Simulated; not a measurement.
Start from SnO₂ in the rutile structure (space group P4_2/mnm, No. 136; a = 4.769 Å, c = 3.211 Å). Axes: x, y, z lie along a, b, c of the conventional cell.

Now apply this change: biaxial strain −1.91 %, plane normal [001], relaxed out of plane (Cartesian); in-plane vectors clamped, the third vector and the atoms free.

Levels (PAW, earlier PAW set): PBEsol (420 eV, without spin-orbit coupling); PBEsol+SOC (420 eV, noncollinear with spin-orbit coupling).

The geometry is relaxed with PBEsol.

PBEsol electron mass: 0.17 mₑ out of plane, 0.19 mₑ in plane (at Γ)
PBEsol pressure: 39.0 kbar
PBEsol gap character: direct at Γ
PBEsol lowest conduction level above the VBM at special points: Γ 1.10 eV; X 4.36 eV; M 4.69 eV; A 4.85 eV

Task: What does PBEsol+SOC give at this geometry for the electron mass, pressure, gap character and lowest conduction level above the VBM at special points?

Result: The electron mass remains 0.17 mₑ out of plane, 0.19 mₑ in plane (at Γ); the pressure is nearly the same (39.0 kbar against 38.6 kbar); the gap character is still direct at Γ; the lowest conduction level above the VBM at special points becomes Γ 1.11 eV; X 4.37 eV; M 4.70 eV; A 4.85 eV (PBEsol: Γ 1.10 eV; X 4.36 eV; M 4.69 eV; A 4.85 eV).

Single points use the geometry relaxed with PBEsol. The spin-orbit shifts are approximate. Masses are band curvatures over ±0.01 Å⁻¹ around the edge. No phonon test of stability was made.
